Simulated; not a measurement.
# Si, thickness series

Consider Si in the diamond structure (space group Fd-3m, No. 227).

```xyz
2
Lattice="0.0000 2.7222 2.7222 2.7222 0.0000 2.7222 2.7222 2.7222 0.0000" Properties=species:S:1:pos:R:3 pbc="T T T"
Si     2.7222     2.7222     2.7222
Si     4.0832     4.0832     4.0832
```

Cartesian axes are those of the cell as printed.

Free-standing slabs (2 atom(s) a layer) normal to [110] with 15 Å of vacuum; in-plane cell held at bulk. Atoms were relaxed without spin polarisation from the bulk cut, and the slabs kept its symmetry: the faces are unreconstructed (1×1) and unbuckled, whereas real Si surfaces lower their energy by buckling or reconstructing.

All numbers come from plane-wave PAW DFT at the r2SCAN level (unnamed code 500 eV), no spin-orbit coupling.

Notes on the quantities. excess energy per area of both faces: slab less bulk energy over the cell's area: twice a surface energy; uncertain by up to 0.1 J/m²; layer's space group: with vacuum.

```json
[
 {"change": "base", "thickness between the outermost nuclei": "–", "excess energy per area of both faces": "–", "shortest interatomic distance": "2.357 Å", "layer's space group": "–"},
 {"change": "1 layer", "thickness between the outermost nuclei": "–", "excess energy per area of both faces": "–", "shortest interatomic distance": "2.237 Å", "layer's space group": "Pmma (No. 51)"},
 {"change": "2 layers", "thickness between the outermost nuclei": "1.67 Å", "excess energy per area of both faces": "3.03 J/m²", "shortest interatomic distance": "2.232 Å", "layer's space group": "Pmna (No. 53)"},
 {"change": "3 layers", "thickness between the outermost nuclei": "3.63 Å", "excess energy per area of both faces": "3.52 J/m²", "shortest interatomic distance": "2.297 Å", "layer's space group": "Pmma (No. 51)"},
 {"change": "4 layers", "thickness between the outermost nuclei": "5.39 Å", "excess energy per area of both faces": "3.8 J/m²", "shortest interatomic distance": "2.266 Å", "layer's space group": "Pmna (No. 53)"},
 {"change": "5 layers", "thickness between the outermost nuclei": "7.41 Å", "excess energy per area of both faces": "3.8 J/m²", "shortest interatomic distance": "(withheld)", "layer's space group": "Pmma (No. 51)"},
 {"change": "6 layers", "thickness between the outermost nuclei": "9.18 Å", "excess energy per area of both faces": "3.9 J/m²", "shortest interatomic distance": "2.254 Å", "layer's space group": "Pmna (No. 53)"},
 {"change": "7 layers", "thickness between the outermost nuclei": "11.16 Å", "excess energy per area of both faces": "3.9 J/m²", "shortest interatomic distance": "2.257 Å", "layer's space group": "Pmma (No. 51)"}
]
```

Q: What belongs in the blanks?

A: 
- 5 layers, shortest interatomic distance: 2.273 Å

Slab and bulk use different k-meshes, which limits the precision of the excess energy. Whether these cells are dynamically stable was not tested.
